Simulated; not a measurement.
We look at the energy of one form of BaTiO3 over another. The value is E(A) − E(B), in meV per atom.

A: BaTiO3 (R3m), 5 atoms in the cell; spin state with r2SCAN: run without spin, k-point mesh 8×8×8 on the run's own vectors.
```cif
data_BaO3Ti
_chemical_formula_sum 'Ba1 Ti1 O3'
_space_group_name_H-M_alt 'P 1'
_space_group_IT_number 1
_cell_length_a 4.02382
_cell_length_b 4.02382
_cell_length_c 4.02382
_cell_angle_alpha 89.792
_cell_angle_beta 89.792
_cell_angle_gamma 89.792
loop_
_space_group_symop_operation_xyz
  'x, y, z'
loop_
_atom_site_label
_atom_site_type_symbol
_atom_site_fract_x
_atom_site_fract_y
_atom_site_fract_z
_atom_site_occupancy
Ba1 Ba 0.99874 0.99874 0.99874 1
Ti1 Ti 0.48533 0.48533 0.48533 1
O1 O 0.51177 0.51177 0.02131 1
O2 O 0.51177 0.02131 0.51177 1
O3 O 0.02131 0.51177 0.51177 1
```

B: BaTiO3 (Amm2), 5 atoms in the cell; spin state with r2SCAN: run without spin, k-point mesh 8×8×8 on the run's own vectors.
```yaml
crystal:
  lattice:
    - [-3.96434, 0.00000, 0.00000]
    - [0.00000, 2.85771, 2.87386]
    - [0.00000, 2.85771, -2.87386]
  atoms:
    - { symbol: Ba, position: [0.00000, 0.00497, 0.99503] }
    - { symbol: Ti, position: [0.50000, 0.52048, 0.47952] }
    - { symbol: O, position: [0.50000, 0.97680, 0.50945] }
    - { symbol: O, position: [0.50000, 0.49055, 0.02320] }
    - { symbol: O, position: [0.00000, 0.48709, 0.51291] }
```

Computed with an electronic-structure code (plane waves, PAW), its PAW set soft_1, cutoff 420 eV. The structures are at rest with r2SCAN; other levels are single points on them. HSE06 runs on coarser k-point meshes, mended by the r2SCAN difference between the two meshes. Neutral cells; Fermi-Dirac smearing of at most 0.05 eV in the solids, energies taken to zero width. The lattices are those relaxed with r2SCAN, so at other levels the solids can be strained. A dispersion term (D3(BJ), or D4 for r2SCAN) was computed beside these levels and is taken off wherever the name lacks it. Static lattices, no vibrational contributions. Cells are local rest points, mostly with their start's symmetry. The runs are scalar-relativistic, without spin-orbit coupling.

Problem. Estimate the value that HSE06 returns for this input.

Solution. 0 meV/atom for A less B, too close to call.

The program is a quantum-chemistry and plane-wave code.
